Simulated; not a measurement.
**Defect calculation: Hf interstitial in monoclinic HfO2**

The numbers are results of PBE, PAW (plane waves to 420 eV), not measurements. The supercell holds 96 host sites (2×2×2 repeats of a cell of 12 atoms), with a 2×2×2 shifted k-point sampling for the final energies. Site at the start: void with 3O nearest, no. 1. Energies of charged states are corrected for periodic images (point charge plus alignment at distant sites). Dielectric constants: PBE linear response of the host. Host gap at this level: 4.04 eV. These values are not converged in cell size to better than tenths of an eV. The semilocal functional narrows the gap, so deep levels can fall outside it. Spin–orbit coupling is left out, which matters for these heavy elements. Each state is the lowest found from its start.

Formation energies E_f are given with the Fermi level at the valence-band maximum. Chemical conditions: Hf-rich (Δμ(Hf) = 0.00 eV; only phases computed here count, gases as isolated molecules at 0 K); O-rich (Δμ(Hf) = -10.38 eV; only phases computed here count, gases as isolated molecules at 0 K). Reference phases: Hf: hcp Hf.

The name describes the start; the neighbours show where the atoms ended.

Charges with a result: +4, +3, +2, +1, 0. Others weren't obtained, and one of them could lie lower, also by skipping a charge.

| charge | moment (μB) | point group | largest move off a lattice site (Å) | neighbours of the last Hf atom of the defect at the end (Å) | image correction with alignment (eV) | E_f, Hf-rich (eV) | E_f, O-rich (eV) | above the lowest spin state (eV) |
|---|---|---|---|---|---|---|---|---|
| +4† | not spin-polarised | – | 0.55 | O 1.99, O 2.01, O 2.08, O 2.09, O 2.15, O 2.28, O 2.48 | 3.04 | – | – | 0.00 |
| +3 | 1.0 | C1 | 0.49 | O 2.04, O 2.06, O 2.11, O 2.12, O 2.18, O 2.31, O 2.43 | 2.03 | -4.12 | 6.26 | 0.00 |
| +2 | 0.0 | C1 | 0.52 | O 2.12, O 2.13, O 2.13, O 2.18, O 2.18, O 2.31, O 2.48 | 1.18 | -1.35 | 9.03 | 0.00 |
| +2 | not spin-polarised | C1 | 0.53 | O 2.12, O 2.12, O 2.13, O 2.18, O 2.18, O 2.31, O 2.48 | 1.18 | -1.35 | 9.03 | 0.00 |
| +1 | 1.0 | C1 | 0.45 | O 2.13, O 2.17, O 2.17, O 2.18, O 2.27, O 2.32, O 2.49 | 0.51 | 1.82 | 12.20 | 0.00 |
| 0 | not spin-polarised | C1 | 0.42 | O 2.12, O 2.18, O 2.20, O 2.22, O 2.30, O 2.34 | 0.00 | 5.33 | 15.71 | 0.00 |

† Not settled in this cell, so no level is given: charge +4: an image correction of 3.0 eV.

Point groups are those of the whole cell at tolerances of 0.03 and 0.1 Å ("near" where only the looser one holds); none is given for unsettled states.

Starting moments that weren't kept: charge +2 began with 2 μB and ended with 0.0.

No other site or start that was run ended lower by more than 0.1 eV.

Transition levels above the valence-band maximum: ε(+3/+2) = 2.76 eV; ε(+2/+1) = 3.18 eV; ε(+1/0) = 3.51 eV. With a charge missing or unsettled, these needn't be thermodynamic levels.

Flagged in the runs: a doubtful potential alignment, a host whose relaxation on this sampling wasn't shown to rest, a strain field that reaches the edge of the cell.
